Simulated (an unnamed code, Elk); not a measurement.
An Elk input for a self-consistent single point of Ga3Tc (I4/mmm, 4 atoms in the cell) (DFT, LDA (PW92), all-electron FP-LAPW, Elk's shipped species files, APW+lo basis with extra local orbitals):

```
tasks
  0

tforce
  .true.

rgkmax
  7.5

gmaxvr
  18.0

lmaxapw
  10

lmaxo
  8

nxlo
  2

lorbcnd
  .true.

lradstp
  2

nrmtscf
  2.0

rmtscf
  0.95

lmaxi
  4

stype
  0

swidth
  0.00367493

maxscl
  100

scale
  8.988077201

avec
   -0.3905846172    0.3905846172    0.8335990125
    0.3905846172   -0.3905846172    0.8335990125
    0.3905846172    0.3905846172   -0.8335990125

atoms
  2
  'Ga.in'
  3
  0.7500000000  0.2500000000  0.5000000000    0.0 0.0 0.0
  0.2500000000  0.7500000000  0.5000000000    0.0 0.0 0.0
  0.5000000000  0.5000000000  0.0000000000    0.0 0.0 0.0
  'Tc.in'
  1
  0.0000000000  0.0000000000  0.0000000000    0.0 0.0 0.0

ngridk
  9 9 9
```

Problem. Write the same calculation as an input for the unnamed code.

Solution. This is the input that was run; spellings and numerical settings could be chosen otherwise.

Unnamed-code input:
```yaml
# Ga3Tc
crystal:
  lattice:
    - [-1.857732, 1.857732, 3.964835]
    - [1.857732, -1.857732, 3.964835]
    - [1.857732, 1.857732, -3.964835]
  atoms:
    - { symbol: Ga, position: [0.750000, 0.250000, 0.500000] }
    - { symbol: Ga, position: [0.250000, 0.750000, 0.500000] }
    - { symbol: Ga, position: [0.500000, 0.500000, 0.000000] }
    - { symbol: Tc, position: [0.000000, 0.000000, 0.000000] }
basis:
  ecutwfc: 500.0 eV
kpoints:
  mp_grid: { grid: [9, 9, 9] }
hamiltonian:
  xc: lda
  pseudopotentials: { paw: { folder: ./paw }, kind: paw }
scf:
  occupations: { method: gaussian, width: 0.1 eV }
output:
  forces: true
  eigenvalues: true
  stress: true
```

Basis settings and potentials, where a program has them, do not carry over. This input uses DFT, LDA (PW92), plane waves, PAW files. LDA parametrisations can differ slightly between programs.

The starting cell comes from a database of computed structures (which also holds hypothetical and non-ambient phases and stackings), without a prior relaxation at this level. For this run, on top of that: lattice scaled by 0.98.
